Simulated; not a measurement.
Step 1 of the relaxation of Ge on the Si site in alpha quartz, charge 0: positions (Å) and forces (eV/Å). Computed with PBE, PAW (plane waves to 420 eV). 2×2×2 Γ-centred k-points, no spin polarisation. The relaxation began from host sites, with small random moves. Other starts of this defect can end lower.

```
72
Lattice="10.0423 0.0000 0.0000 -5.0211 8.6968 0.0000 0.0000 0.0000 11.0190" Properties=species:S:1:pos:R:3:forces:R:3 pbc="T T T"
Ge    -1.1504     2.0554     1.8022   -3.2247    1.2685    0.8094
Si     2.3941    -0.0039     3.6810    0.1652   -0.0516   -1.1200
Si     1.3640     2.3079    -0.0088   -1.8151   -2.0058    0.5915
O     -1.1214     3.2140     2.9444    1.6291    5.4665    4.5531
O      0.2261     1.7448     1.1334    8.6559   -0.8049   -4.8275
O      1.4445     1.1233     4.3198   -0.5362    1.1510    1.3021
O      0.8273     3.6961     4.7581    1.2785   -1.8362    1.8629
O      3.3385     0.6962     2.5347   -0.2286   -0.3243    0.3050
O      2.7621     2.5480     0.7063    0.4593    0.3217    0.1923
Si    -1.1950     2.0691     7.3378   -0.4872    0.3578    0.4666
Si     2.3909     0.0016     9.1740   -0.1048   -0.2985    0.3487
Si     1.3053     2.2747     5.5116    0.1874    0.3722   -1.1162
O     -1.0631     3.2399     8.4801   -0.2640   -0.5091   -0.5412
O      0.2347     1.7986     6.6416    0.5018    0.0729   -0.4812
O      1.4430     1.1053     9.8936    0.0759    0.4122    0.1084
O      0.7805     3.6212    10.3163    0.1315    0.7453   -0.1243
O      3.3430     0.6831     8.0529    0.1650    0.3362   -0.3006
O      2.7494     2.5492     6.2224   -0.3599   -0.0654   -0.1727
Si    -3.7035     6.4284     1.8399   -0.3499   -0.4495   -0.2003
Si    -0.0813     4.3961     3.6778   -2.0091   -1.3621   -2.3021
Si    -1.1879     6.6236    -0.0022   -0.3605    0.1902    0.0121
O     -3.5797     7.5783     2.9727    0.1449    0.2341    0.2550
O     -2.2676     6.1593     1.1281    0.2083   -0.0323   -0.0791
O     -1.0672     5.4679     4.3773    0.0029    0.0418   -0.2176
O     -1.6877     8.0051     4.7969    0.2519   -0.1874    0.4076
O      0.8837     5.0465     2.5200   -0.8902   -1.1282    0.8918
O      0.2449     6.8938     0.7142   -0.2229    0.0337   -0.2817
Si    -3.7032     6.4234     7.3383   -0.1528   -0.1371    0.3224
Si    -0.1198     4.3465     9.1740    0.1011    0.3291   -0.0531
Si    -1.2024     6.6218     5.5031    0.2851    0.3628    0.5309
O     -3.5889     7.5820     8.4732    0.1556    0.2078    0.0681
O     -2.2718     6.1434     6.6373    0.3618    0.0336   -0.2406
O     -1.0637     5.4572     9.8835   -0.0044    0.1272    0.1008
O     -1.6907     8.0084    10.3157    0.1416   -0.1767   -0.0328
O      0.8338     5.0454     8.0477   -0.0851   -0.2474    0.2282
O      0.2463     6.9010     6.2200   -0.3955   -0.0526   -0.2055
Si     3.8328     2.0731     1.8401   -0.6703    0.2914    0.7447
Si     7.3978     0.0561     3.6596    0.9663   -1.3074   -0.1271
Si     6.3808     2.2415     0.0182   -3.6469    0.3219   -1.2974
O      3.9522     3.2456     2.9690   -0.2776   -0.1296    0.0167
O      5.2475     1.8351     1.1786    1.8561   -0.2760   -1.4616
O      6.4370     1.1653     4.3666    0.4289   -1.1219   -0.8514
O      5.8545     3.6551     4.8111   -0.2789    0.3925   -0.1513
O      8.4118     0.6729     2.5178   -2.4065   -4.6717    2.9600
O      7.7213     2.5194     0.7136   -0.0405    1.4377   -1.5035
Si     3.8304     2.0762     7.3518    0.0185   -0.1958    0.0380
Si     7.4158     0.0006     9.1737    1.3356   -1.1796    0.6331
Si     6.3433     2.2780     5.5065   -0.6399    0.8090    0.6747
O      3.9570     3.2385     8.4827   -0.2448   -0.1306   -0.1615
O      5.2688     1.8057     6.6474    0.0460   -0.0140   -0.0852
O      6.4814     1.0557     9.8957   -0.9031    1.4177    0.9632
O      5.8464     3.6508    10.3189    0.1148   -0.7031    0.0071
O      8.3689     0.6913     8.0502    0.0050   -0.0842    0.0489
O      7.7664     2.5490     6.2178    0.4857   -0.0576    0.2312
Si     1.3129     6.4138     1.8311    1.0308    1.3427   -0.1445
Si     4.8974     4.3523     3.6782    0.6565   -0.2022   -0.2548
Si     3.8196     6.6183    -0.0044    0.6175   -0.2254    0.9162
O      1.4338     7.5900     2.9728    0.1443    0.2958    0.0295
O      2.7619     6.1483     1.1320   -0.3620   -0.1493    0.1984
O      3.9559     5.4643     4.3732   -0.1636    0.0264    0.1193
O      3.3472     8.0028     4.8054   -0.7209    0.6988   -0.5738
O      5.8553     5.0326     2.5419   -0.0188    0.1756    0.0762
O      5.2609     6.8988     0.7127    0.0292   -0.1331   -0.0176
Si     1.3206     6.4269     7.3473   -0.0307    0.0659   -0.0701
Si     4.9023     4.3564     9.1785    0.5677   -0.1406    0.5055
Si     3.8256     6.6169     5.5046    0.1111    0.4951    0.0314
O      1.4426     7.5889     8.4848   -0.0451   -0.3197   -0.2811
O      2.7514     6.1458     6.6334    0.0174   -0.0423    0.0939
O      3.9508     5.4684     9.8907    0.0613   -0.4501   -0.4702
O      3.3351     7.9898    10.3713   -0.8970    1.4540   -1.6274
O      5.8563     5.0426     8.0466   -0.1310   -0.1069    0.0987
O      5.2696     6.8953     6.2218   -0.4272    0.0210   -0.3686
```

The cell's energy here lies 2.34 eV above the relaxed end, reached after 6 steps.
